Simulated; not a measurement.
Starting structure for the (111)A surface of zinc-blende GaP, Ga-terminated, NH2 on every top atom (bottom of the slab: 3 H on 4 bottom sites).

```
CELL_PARAMETERS angstrom
      7.78845     0.00000     0.00000
     -3.89423     6.74500     0.00000
      0.00000     0.00000    30.50000
ATOMIC_POSITIONS crystal
  P  0.00000 0.00000 0.31305
  P  0.50000 0.00000 0.31305
  P  0.00000 0.50000 0.31305
  P  0.50000 0.50000 0.31305
  Ga 0.33333 0.16667 0.33912
  Ga 0.83333 0.16667 0.33912
  Ga 0.33333 0.66667 0.33912
  Ga 0.83333 0.66667 0.33912
  P  0.33333 0.16667 0.41730
  P  0.83333 0.16667 0.41730
  P  0.33333 0.66667 0.41730
  P  0.83333 0.66667 0.41730
  Ga 0.16667 0.33333 0.44337
  Ga 0.66667 0.33333 0.44337
  Ga 0.16667 0.83333 0.44337
  Ga 0.66667 0.83333 0.44337
  P  0.16667 0.33333 0.52155
  P  0.66667 0.33333 0.52155
  P  0.16667 0.83333 0.52155
  P  0.66667 0.83333 0.52155
  Ga 0.00000 0.00000 0.54762
  Ga 0.50000 0.00000 0.54762
  Ga 0.00000 0.50000 0.54762
  Ga 0.50000 0.50000 0.54762
  P  0.00000 0.00000 0.62580
  P  0.50000 0.00000 0.62580
  P  0.00000 0.50000 0.62580
  P  0.50000 0.50000 0.62580
  Ga 0.33333 0.16667 0.65187
  Ga 0.83333 0.16667 0.65187
  Ga 0.33333 0.66667 0.65187
  Ga 0.83333 0.66667 0.65187
  H  0.00000 0.00000 0.26584
  H  0.50000 0.00000 0.26584
  H  0.00000 0.50000 0.26584
  N  0.33333 0.16667 0.71514
  H  0.43862 0.16667 0.73416
  H  0.22805 0.16667 0.73416
  N  0.83333 0.16667 0.71514
  H  0.93862 0.16667 0.73416
  H  0.72805 0.16667 0.73416
  N  0.33333 0.66667 0.71514
  H  0.43862 0.66667 0.73416
  H  0.22805 0.66667 0.73416
  N  0.83333 0.66667 0.71514
  H  0.93862 0.66667 0.73416
  H  0.72805 0.66667 0.73416
```

Method: PBE (plane waves to 420 eV, PAW).

Model: 47-atom slab, 14.3 Å thick at the start with caps and adatoms, 3x3x1 mesh, Fermi-Dirac 0.025 eV, dipole correction, 8 atoms held, the rest relaxed; no symmetry held; spin-polarised, no spin-orbit, no U. Held atoms (counted from 1): 9, 10, 11, 12, 13, 14, 15, 16.

Task: Which atoms move most when this structure relaxes, how far, and what energy is gained?

Result: the energy falls by 1.23 eV. The run ends with a moment of 0.0 μB a cell, a value that depends on the mesh. It is one candidate, not shown to be the stable structure of the face. Moves over a fifth of the largest (Å, atoms counted from 1):

```json
[
 {"atom": "H38", "Δx": "0.25", "Δy": "0.78", "Δz": "-0.20"},
 {"atom": "H41", "Δx": "0.25", "Δy": "0.78", "Δz": "-0.19"},
 {"atom": "H43", "Δx": "-0.25", "Δy": "0.76", "Δz": "-0.19"},
 {"atom": "H46", "Δx": "-0.26", "Δy": "0.75", "Δz": "-0.18"},
 {"atom": "P4", "Δx": "0.00", "Δy": "0.00", "Δz": "-0.29"},
 {"atom": "H44", "Δx": "0.05", "Δy": "-0.20", "Δz": "-0.10"},
 {"atom": "H47", "Δx": "0.04", "Δy": "-0.21", "Δz": "-0.11"},
 {"atom": "H37", "Δx": "-0.05", "Δy": "-0.18", "Δz": "-0.10"},
 {"atom": "H40", "Δx": "-0.05", "Δy": "-0.18", "Δz": "-0.10"}
]
```

Path of the relaxation:

```
step  E − E_final (eV)
----  ----------------
1                1.228
2                0.718
5                0.383
6                0.237
8                0.065
9                0.050
12               0.002
14               0.000
```
